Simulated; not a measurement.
Consider AlAu in the CsCl type structure (space group Pm-3m, No. 221; a = 3.178 Å; a cell from a computed database, its experimental status unchecked; relaxed with 0.1 eV smearing). Axes: x, y, z lie along the cube axes.

Calculations: unnamed code, PBEsol, PAW, cutoff 420 eV, without spin-orbit coupling.

A first run, uniaxial strain ε_yy = −1.60 %, gives secant values C11 ≈ 130 GPa and C12 ≈ 140 GPa from its stress. A second run applies isotropic strain +1.07 %.

### Question
What does linear elasticity predict for the bulk modulus −ΔP/(ΔV/V₀) in the second run, and what does the run give?

### Answer
Linear elasticity: (C11 + 2 C12)/3 = 140 GPa. The run gives 120 GPa; any difference comes from nonlinear terms at these strains and numerical noise.

C11 below C12 breaks the Born criterion C11 > C12, so the cubic cell appears unstable against tetragonal shear. The margin is small, and these are secant values at a finite strain. Phonons were not computed.
